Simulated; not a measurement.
**A computed series for ZnCu2SnS4: point defects**

The parent structure is a 16-atom supercell of ZnCu2SnS4 (space group I-4, No. 82) at its relaxed geometry.

```xyz
16
Lattice="-5.4683 5.4683 0.0000 2.7342 2.7342 5.4674 2.7342 2.7342 -5.4674" Properties=species:S:1:pos:R:3 pbc="T T T"
Cu     0.0000     0.0000     0.0000
Cu     0.0000     5.4683     0.0000
Cu     2.7342     5.4683    -2.7337
Cu    -2.7342     5.4683    -2.7337
Zn    -2.7342     5.4683     2.7337
Zn     0.0000     2.7342    -2.7337
Sn     2.7342     2.7342     0.0000
Sn    -2.7342     2.7342     0.0000
S      4.1469     4.1903    -1.4149
S     -1.3215     4.1903    -1.4149
S     -4.1469     6.7464    -1.4149
S      1.3215     6.7464    -1.4149
S     -1.2781     6.7898     1.4149
S      1.4561     4.0556    -4.0525
S      1.2781     4.1469     1.4149
S     -1.4561     6.8810    -4.0525
```

One neutral defect a cell, atoms relaxed at fixed cell.

Computed with PBE (PAW, without spin-orbit coupling).

```json
[
 {"change": "perfect supercell", "pressure": "0.0 GPa", "largest displacement of a host atom from its site in the perfect cell": "–", "shift of the substituted atom off its lattice site": "–", "energy gained by relaxation": "–"},
 {"change": "Cu on a S site (antisite), symmetric start", "pressure": "0.1 GPa", "largest displacement of a host atom from its site in the perfect cell": "0.49 Å", "shift of the substituted atom off its lattice site": "0.65 Å", "energy gained by relaxation": "0.56 eV"},
 {"change": "Te on a S site, symmetric start", "pressure": "3.5 GPa", "largest displacement of a host atom from its site in the perfect cell": "0.30 Å", "shift of the substituted atom off its lattice site": "0.15 Å", "energy gained by relaxation": "0.94 eV"},
 {"change": "Pb on a S site, symmetric start", "pressure": "2.0 GPa", "largest displacement of a host atom from its site in the perfect cell": "0.99 Å", "shift of the substituted atom off its lattice site": "0.85 Å", "energy gained by relaxation": "2.32 eV"},
 {"change": "Li interstitial (started 2.37 Å from the nearest host atom)", "pressure": "2.7 GPa", "largest displacement of a host atom from its site in the perfect cell": "0.23 Å", "shift of the substituted atom off its lattice site": "–", "energy gained by relaxation": "–"}
]
```

The cell is small, so the values are those of an ordered compound at a high defect concentration; dilute-limit values will differ. A case with no gap was solved on a k-mesh chosen for an insulator, which is coarse for it. Defects with a symmetric start kept the site's symmetry and may sit on a saddle; the others started slightly shaken. All final runs are without spin polarisation.
